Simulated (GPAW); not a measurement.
**Convergence test for SiHg3 (I4/mmm, 4 atoms in the cell)**

```cif
data_Hg3Si
_chemical_formula_sum 'Si1 Hg3'
_space_group_name_H-M_alt 'P 1'
_space_group_IT_number 1
_cell_length_a 5.83684
_cell_length_b 5.83684
_cell_length_c 5.83684
_cell_angle_alpha 136.598
_cell_angle_beta 136.598
_cell_angle_gamma 63.057
loop_
_space_group_symop_operation_xyz
  'x, y, z'
loop_
_atom_site_label
_atom_site_type_symbol
_atom_site_fract_x
_atom_site_fract_y
_atom_site_fract_z
_atom_site_occupancy
Si1 Si 0.00000 0.00000 0.00000 1
Hg1 Hg 0.75000 0.25000 0.50000 1
Hg2 Hg 0.25000 0.75000 0.50000 1
Hg3 Hg 0.50000 0.50000 0.00000 1
```

Method: LDA (Perdew-Wang 92), GPAW PAW datasets LDA (gpaw-data 1.0.1) (plane waves; GPAW).

The starting cell comes from a database of computed structures (which also holds hypothetical and non-ambient phases and stackings), without a prior relaxation at this level. In the base run, with a pressure of about -6 GPa the cell is away from its equilibrium volume at this level.

Held fixed: mode = pw; xc = LDA; kpts = 6 6 6; mesh shift (steps) = 0 0 0; occupations.name = methfessel-paxton; occupations.width = 0.136 eV; occupations.order = 0; nbands = -10; convergence.density = 1e-05 e/electron; symmetry.symmorphic = false; symmetry.tolerance = 0.0005; maxiter = 150.

ΔF is the free energy per atom less that of the last row (1200 eV).

```tsv
ecut	ΔF (meV/atom)	pressure (GPa)	plane waves	iterations
240 eV	1142.4	-18.54	817	20
300 eV	474.3	-18.56	1114	23
360 eV	124.7	-11.16	1468	27
420 eV	…	-7.28	1834	19
480 eV	7.1	-6.21	2241	26
540 eV	4.0	-6.04	2664	27
600 eV	…	-6.03	3132	27
690 eV	1.03	-6.01	3837	38
780 eV	0.27	-6.00	4608	28
900 eV	0.02	-5.98	5721	22
1050 eV	0.00	-5.97	7199	20
1200 eV	0.00	-5.97	8773	27
```

Q: Complete the blanks.

A: 
- 420 eV, ΔF (meV/atom): 25.9
- 600 eV, ΔF (meV/atom): 2.6
